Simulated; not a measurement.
Junctions of SrTiO3 and KTaO3 (001), cubic perovskite type (untilted, as the cell's symmetry holds it, where a distortion can lie lower; ending in P4mm with a mean c/a of 1.00, so no longer cubic), 4/4 superlattices on the lattice of KTaO3 with an added in-plane strain; offsets are KTaO3 less SrTiO3, HSE06 edges on the PBE line-up. Strains without a usable line-up are left out.

Values marked by level come from PBE (plane waves to 420 eV, PAW); HSE06 (plane waves to 420 eV, PAW). Geometries and values that name no level are of the first. Scalar-relativistic, without spin–orbit coupling; the runs are not spin-polarised. HSE06 ran on meshes of its own (5×5×5); its edges and gaps are taken over the mesh and over extra points off it, mostly where PBE has its edges.

| lattice | added strain (%) | valence offset (eV) |
|---|---|---|
| KTaO3 | -2 | -0.27 |
| KTaO3 | -1 | -0.33 |
| KTaO3 | 0 | -0.35 |
| KTaO3 | 1 | -0.32 |
| KTaO3 | 2 | -0.28 |

Does y = a + b x describe these rows, with x the second column and y the third?

The values span 0.08 only, too little against their rounding to fit.
